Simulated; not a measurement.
Step by step: energy of one form of Si over another

This concerns the energy of one form of Si over another. The value is E(A) − E(B), in meV per atom.

A: Si (R-3), 8 atoms in the cell; this is a cell whose start was taken from, or built on, an entry of a structure database, and that this text hasn't matched to a measured one.
```
CELL_PARAMETERS angstrom
      0.00000     0.00000     5.66272
     -4.72169    -2.72607    -1.88757
      4.72169    -2.72607    -1.88757
ATOMIC_POSITIONS crystal
  Si 0.52163 0.50185 0.80373
  Si 0.47837 0.49815 0.19627
  Si 0.71790 0.19627 0.69812
  Si 0.28210 0.80373 0.30188
  Si 0.01978 0.30188 0.49815
  Si 0.98022 0.69812 0.50185
  Si 0.71398 0.00000 0.00000
  Si 0.28602 0.00000 0.00000
```

B: Si (Ia-3), 8 atoms in the cell; this is a cell whose start was taken from, or built on, an entry of a structure database, and that this text hasn't matched to a measured one.
```
CELL_PARAMETERS angstrom
     -3.32881     3.32881     3.32881
      3.32881    -3.32881     3.32881
      3.32881     3.32881    -3.32881
ATOMIC_POSITIONS crystal
  Si 0.20300 0.20300 0.20300
  Si 0.79700 0.79700 0.79700
  Si 0.00000 0.29700 0.50000
  Si 0.00000 0.70300 0.50000
  Si 0.29700 0.50000 0.00000
  Si 0.70300 0.50000 0.00000
  Si 0.50000 0.00000 0.29700
  Si 0.50000 0.00000 0.70300
```

Method: PAW, neutral cells at 0 K with nuclei at rest, on structures from PBE. The program runs with its PAW set soft_1. Other levels take these structures. The lattices are those relaxed with PBE, so at other levels the solids can be strained, which adds to the spread. A dispersion term (D3(BJ), or D4 for r2SCAN) was computed beside these levels and is taken off wherever the name lacks it.

Total energies of the cells in eV, at zero smearing width. They compare only within one column; the weights balance every element.

| cell | atoms | weight | PBE | PBE+D3(BJ) |
|---|---|---|---|---|
| A: Si (R-3) | 8 | +1 | -5085.21742 | -5087.97760 |
| B: Si (Ia-3) | 8 | −1 | -5085.23348 | -5087.96820 |

PBE: (-5085.21742) − (-5085.23348) = 0.016 eV; dividing by 8 atoms gives 2 meV/atom.

PBE+D3(BJ): (-5087.97760) − (-5087.96820) = -0.009 eV; dividing by 8 atoms gives -1 meV/atom.
